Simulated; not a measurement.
Base system: TiC in the rock salt structure (space group Fm-3m, No. 225; a = 4.3331 Å; relaxed with 0.1 eV smearing). Axes: x, y, z lie along the cube axes.

(Cell as relaxed with PBE.)

Levels (PAW): PBE (420 eV, without spin-orbit coupling); PBEsol (420 eV, no spin-orbit coupling).

Each level relaxes its own structure.

```tsv
base	PBE	PBEsol
volume per atom	10.17 Å³	9.89 Å³
lattice parameter a	4.333 Å	4.293 Å
band gap	zero	zero
```

Perturbation: tensile biaxial strain of 0.80 % in the plane normal to [111], as in epitaxy on a mismatched substrate; the out-of-plane cell vector and the atoms relax.

| quantity | PBE | PBEsol |
|---|---|---|
| energy relative to the base (free energy F) | +2.1 meV/atom | [?] |
| volume per atom | 10.29 Å³ | [?] |
| mean in-plane stress (compression positive) | -4.1 GPa | [?] |

**Question.** Given the PBE results, estimate those of PBEsol.

**Answer.** 
- energy relative to the base (free energy F), PBEsol: +2.2 meV/atom
- volume per atom, PBEsol: 10.00 Å³
- mean in-plane stress (compression positive), PBEsol: -4.3 GPa

PBE's volume per atom lies 0.283 Å³ above PBEsol's (2.8 %); PBE's in-plane stress lies 0.2 GPa above PBEsol's. Neither level is exact; PBEsol is the comparison here, not a measurement.

Whether these cells are dynamically stable was not tested. The base started in Pnma and relaxed to Fm-3m at this level. All final runs are without spin polarisation.
